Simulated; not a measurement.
System: Be5Au (F-43m, No. 216). Method: PBE (PAW).

Settings: plane-wave cutoff 520 eV, scalar-relativistic PAW data made under PBE.

Computed at the level's own relaxed cell.

Task: Give the computed equilibrium lattice constant a.

Result: 
equilibrium lattice constant a: 6.113 Å

Spin–orbit coupling is not included; it can shift volumes and moduli of such heavy elements.

Static lattice: no zero-point or thermal effects.

Cost on a shared machine: around 70 core-seconds (rough).
